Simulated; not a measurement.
## A worked fit of the energy against the vacuum, with one run withheld: a (001) slab of WSi2 (cut from a parent of space group no. 139; 6 atoms in the cell)

```xyz
6
Lattice="3.2004 0.0000 0.0000 0.0000 3.2004 0.0000 0.0000 0.0000 36.4794" Properties=species:S:1:pos:R:3 pbc="T T T"
Si     1.6002     1.6002    21.4794
Si     0.0000     0.0000    15.0000
W      0.0000     0.0000    20.1913
Si     0.0000     0.0000    17.5761
Si     1.6002     1.6002    18.9032
W      1.6002     1.6002    16.2880
```

Method: PBE (plane waves, PAW).

Base settings: basis.ecutwfc = 30.9 Ry; kpoints.mp_grid.grid = 9 9 1; hamiltonian.xc = pbe; hamiltonian.pseudopotentials = {kind: paw} (the program's default PAW files); scf.occupations.method = gaussian; scf.occupations.width = 0.0073 Ry.

The last step of the ladder, which sets the zero, is vacuum between outermost atoms (Å) = 30.0.

The starting cell has typed, rounded lattice constants, without a prior relaxation at this level. The slab is cut from that crystal, and its faces are unrelaxed. Its lattice was rescaled by up to half a per cent. Spin polarisation is off.

The differences are negative here: closer images bind.

An empirical form: the interaction of two facing surfaces decays exponentially with the gap, by the tails of the wave functions or, on ionic faces, by the in-plane pattern of charges: ln|ΔF| = a + b·d. One k-point is taken across the vacuum.

| vacuum (Å) | size of F less the last step's (meV/atom) | ln of it |
|---|---|---|
| 4.0 | 19.06 | 2.948 |
| 5.0 | 5.23 | 1.654 |
| 6.0 | ? | ? |
| 7.0 | 0.63 | -0.462 |
| 8.0 | 0.20 | -1.609 |

Question: Fit the line to the 4 rows given and predict the withheld one.

Answer: Means: x̄ = 6.0000, ȳ = 0.63275. Σ(x − x̄)(y − ȳ) = -11.23 and Σ(x − x̄)² = 10.00, so b = -1.123 and a = ȳ − b·x̄ = 7.3707; the decay length is 0.89 Å. The largest residual of the fitted rows is 0.10. At x = 6.0 the line gives 0.633, that is 1.88 meV/atom. The run gave 1.83 meV/atom, a miss of 0.05 meV/atom (3 %). The table is a window of a longer ladder. The rows were chosen because the form fits them, the withheld one included, so this shows the method and is no test of the form.

Left out of this page: 7 runs of the series outside the window shown, repeating another row's setting, or not comparable.

Keys are those of the program.
